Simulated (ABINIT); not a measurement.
# σxx against uniaxial strain in bcc Ta (space group 229): C11 (ABINIT, PBE)

```xyz
1
Lattice="-1.6349 1.6598 1.6598 1.6349 -1.6598 1.6598 1.6349 1.6598 -1.6598" Properties=species:S:1:pos:R:3 pbc="T T T"
Ta     0.0000     0.0000     0.0000
```

Computed with PBE, norm-conserving pseudopotentials (PseudoDojo nc-sr-05 PBE standard) (plane waves; ABINIT). Settings: pseudos = [Ta.upf]; ecut = 38 Ha; occopt = 3; tsmear = 0.00183747 Ha; ngkpt = 36 36 36; nshiftk = 1; shiftk = 0 0 0; potentials = PseudoDojo nc-sr-05 PBE standard; nband = 12; kptopt = 1; nstep = 80; tolvrs = 1e-11. The cell above is the first row's. The rows stretch one cube axis (x) by the strain ε and hold the other two. Stress is positive in tension. In all rows the k mesh is held.

```
ε (%)  σxx (GPa)
-----  ---------
-1.5           ?
-1.0       -2.67
-0.5       -1.27
0.0         0.07
0.5         1.38
1.0         2.64
1.5         3.86
2.0         5.04
```

Question: Using a parabola, estimate the missing σxx at ε = -1.5 from the other rows, showing the fit.

Answer: Least squares gives σxx = 0.073 + 2.6543·ε - 0.0857·ε². Residuals (row less fit): -0.003, 0.006, -0.003, 0.001, -0.002, -0.002, 0.001; standard error 0.004 (degrees of freedom: 4). The slope at ε = 0, 2.6543 GPa per cent, gives C11 ≈ 100 × 2.6543 = 265 GPa, for the static lattice. At the withheld row, σxx = 0.073 + 2.6543 × (-1.5) - 0.0857 × (-1.5)² = -4.101 GPa. The calculation gives -4.10 GPa, which the fit meets to the printed digits. The row lies outside the fitted rows, so this is an extrapolation. From the scatter of the fitted rows alone, a prediction at this place has a standard error of 0.007 GPa, so the miss is 0.1 times that.

Carrying the step between the two nearest rows on in a straight line would have given -4.07, off by 0.03; series whose last step already gives the withheld value aren't shown. The reference cell has the volume at which an earlier scan in this program and functional put its minimum by a fit. The unstrained cell stands at a pressure of -0.07 GPa, and the constants belong to that pressure. Spin polarisation is off. Spin-orbit coupling is off. Without a gap such slopes are sensitive to mesh and smearing. Cutoffs and mesh are single choices, not tested for convergence of this quantity. Series with a scatter that would blur these digits, or in which a gap closes, are not shown. Strain series were run only where this level's volume lies within 10 % of a first guess from the measured size.
